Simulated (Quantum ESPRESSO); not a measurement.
**Converging the plane-wave cutoff: BN (R3m, 2 atoms in the cell)**

```
BN
1.0
    0.00000     1.79846     1.79846
    1.79846     0.00000     1.79846
    1.79846     1.79846     0.00000
B N
1 1
Cartesian
  0.02887   0.02887   0.02887
  0.89923   0.89923   0.89923
```

Method: PBE, SSSP 1.1.2 efficiency (PBE) pseudopotentials (plane waves; Quantum ESPRESSO).

Base settings: ecutwfc = 45 Ry; ecutrho = 360 Ry; occupations = smearing; smearing = fd; degauss = 0.00147 Ry; potentials = {B: b_pbe_v1.4.uspp.F.UPF, N: N.pbe-n-radius_5.UPF}; K_POINTS = automatic 10 10 10 0 0 0; conv_thr = 1e-08 Ry.

Moved along: ecutrho.

The second cell is the first with its lattice scaled by 0.98.

The mesh stays at the base's, so the ladder's end is converged at best in this setting alone.

Only quantities that move along the ladder and can be compared are tabulated.

The count of work is k-points × plane waves × bands × iterations; it is no time. 

The starting cell has typed, rounded lattice constants, without a prior relaxation at this level. Its lattice was rescaled by up to half a per cent. One atom was moved a little off its site on purpose. In the base run, with a pressure of about 9 GPa the cell is away from its equilibrium volume at this level. In the base run, forces exceed 1 eV/Å. A gap is left out here, as mesh or smearing make it unsure.

```tsv
ecutwfc	free energy less the last step's (meV/atom)	energy of the compressed cell less the first (meV/atom)	pressure (GPa)	largest difference of a force vector from the last step's (eV/Å)	count of work / last
15.5 Ry	3083.51	155.02	-154.84	0.099	0.060
18 Ry	1642.88	126.76	-94.47	0.351	0.064
20 Ry	1034.30	85.48	-64.61	0.302	0.073
22 Ry	692.52	50.82	-46.08	0.206	0.081
25 Ry	381.14	45.16	-27.22	0.074	0.098
27 Ry	251.84	48.59	-18.23	0.021	0.11
31 Ry	94.27	49.26	-4.44	0.020	0.15
36 Ry	23.48	47.58	5.34	0.003	0.17
40 Ry	12.45	46.50	8.07	0.001	0.19
45 Ry	10.76	46.36	8.66	0.002	0.23
50 Ry	9.65	46.43	8.43	0.002	0.28
54 Ry	7.70	46.54	8.28	0.003	0.31
61 Ry	4.00	46.62	8.35	0.003	0.36
68 Ry	1.59	46.69	8.61	0.001	0.50
79 Ry	0.43	46.68	8.85	0.000	0.62
90 Ry	0.34	46.68	8.88	0.000	0.76
108 Ry	0.00	46.69	8.85	0.000	1.0
```

Coarsest ecutwfc that holds the forces within 0.005 eV/Å of the last step, with all finer ones: 36 Ry, at 0.17 of the last step's count of work; the step before is off by 0.020 eV/Å.

Coarsest ecutwfc that holds the free energy within 1 meV/atom of the last step, with all finer ones: 79 Ry; the step before is off by 1.6 meV/atom.

Coarsest ecutwfc that holds the pressure within 1 GPa of the last step, with all finer ones: 40 Ry, at 0.19 of the last step's count of work; the step before is off by 3.5 GPa.

The energy difference between the two cells stays within 1 meV/atom of the last step's from 36 Ry on, the total only from 79 Ry on: much of the error is common to both cells and cancels.

At the lowest cutoff the pressure lies 164 GPa under the last step's, the usual sign of Pulay stress in an incomplete plane-wave basis.
